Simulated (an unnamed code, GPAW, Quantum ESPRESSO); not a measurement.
MnCrB2 (Amm2, 4 atoms in the cell) computed with different codes at matched settings

Self-consistent single point.

```yaml
crystal:
  lattice:
    - [2.93119, 0.00000, 0.00000]
    - [0.00000, 1.48429, 3.87414]
    - [0.00000, -1.48429, 3.87414]
  atoms:
    - { symbol: Mn, position: [0.00000, 0.14456, 0.14456], spin: 4.0 }
    - { symbol: Cr, position: [0.50000, 0.85707, 0.85707], spin: 3.0 }
    - { symbol: B, position: [0.50000, 0.56624, 0.56624] }
    - { symbol: B, position: [0.00000, 0.43213, 0.43213] }
```
(The spins are starting values, not results.)

Shared settings, as the unnamed code writes them: kpoints.mp_grid.grid = 7 7 7; scf.occupations.method = gaussian; scf.occupations.width = 0.1 eV. Potentials and cutoffs stand in the table.

| code | model | pressure (GPa) | largest force (eV/Å) | size of the net moment (μB/atom) | cutoff |
|---|---|---|---|---|---|
| GPAW | LDA (Perdew-Wang 92), GPAW PAW datasets LDA (gpaw-data 1.0.1) | – | 0.481 | 0.44 | 950 eV |
| unnamed code | LDA (PW92), PAW files made with PBE | -19.03 | 0.470 | 0.45 | default |
| Quantum ESPRESSO | LDA (PZ), GBRV 1.5 ultrasoft (LDA) pseudopotentials | -18.10 | 0.452 | 0.45 | 50 Ry |

Size of the force on each atom (eV/Å): Sizes of forces hide their directions.

| code | Mn1 | Cr2 | B3 | B4 |
|---|---|---|---|---|
| GPAW | 0.481 | 0.013 | 0.178 | 0.289 |
| unnamed code | 0.470 | 0.020 | 0.178 | 0.272 |
| Quantum ESPRESSO | 0.452 | 0.001 | 0.191 | 0.262 |

A dash marks a value that a program does not give, or that is left out as unsure.

On the unnamed code's run: the moments of Mn (1.45 μB) and Cr (0.25 μB) started and ended parallel; an antiparallel start is not shown here.

The spread over the programs that give each value: pressure within 0.93 GPa; largest force within 0.029 eV/Å.

The unnamed code's pressure is given at a fixed set of plane waves, as the other plane-wave codes print theirs; with its correction for the finite basis it is -18.80 GPa (the shift of 0.24 GPa shows how far the cutoff is from converged). The pressure of GPAW is left out: its cutoff lies under the one at which its stress was checked. The same LDA comes in different parametrisations, which differ slightly.

The starting cell comes from a database of computed structures (which also holds hypothetical and non-ambient phases and stackings), without a prior relaxation at this level.

Keys are those of the unnamed code.
